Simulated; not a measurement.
Given:

```
WO3
1.0
    3.80490     0.02697     0.00000
    0.02697     3.80490     0.00000
    0.00000     0.00000     3.79857
W O
1 3
Direct
  0.00000   0.00000   0.00000
  0.00000   0.00000   0.50000
  0.50000   0.00000   0.00000
  0.00000   0.50000   0.00000
```

Calculation: PBEsol with spin-orbit coupling, rigid bands (plane waves, PAW). Condition of this run: uniaxial stress along [110] of -2 GPa (compression positive) (the target of the relaxation). Cell: cell and atoms relaxed with PBEsol, then loaded as said.

Question: What conductivity effective mass do dilute electrons have at 300 K?

Answer: 0.27 mₑ.

Question: Predict the hole conductivity mass (n e² τ/σ) at 300 K, by direction if it differs.

Answer: 1.87 (x), 1.87 (y), 2.3 (z) mₑ.

Question: And the band gap?

Answer: 0.39 eV at this level; semilocal functionals usually fall short of the measured gap.

Rigid bands, one relaxation time for all states, no polarons.

WO3 under load (space group Cmmm) is not the form stable at room temperature and pressure; it is a metastable, high-pressure, high- or low-temperature or hypothetical form.
